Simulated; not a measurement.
Structures of equal composition on the (111) surface of fcc Au: a pseudomorphic layer of Ir in the host's stacking; a pseudomorphic layer of Ir in the other hollow. The slabs share one bottom face, and each structure is named by its start. These are constructed structures in small cells; real faces may alloy, dewet or reconstruct in larger ones, and not all known structures of the face are among them. Slabs of six Au layers, about 12 Å thick without the Ir layer on top, Fermi-Dirac smearing of 0.1 eV. Bottom of the slabs: a bare face, its two planes held. Relaxed from the named starts with such symmetry as they have, on meshes of like density; energies extrapolated to zero smearing; no spin-orbit coupling, no U. Spin-polarised runs, if any, are marked in brackets, and their order is one that fits the cell; the others ran without spin.

Method: PBE (plane waves to 420 eV, PAW).

Q: Put the candidates in order of energy per 1x1 cell, lowest first, for PBE.

A: a pseudomorphic layer of Ir in the host's stacking (0.000 eV), a pseudomorphic layer of Ir in the other hollow (0.039 eV)
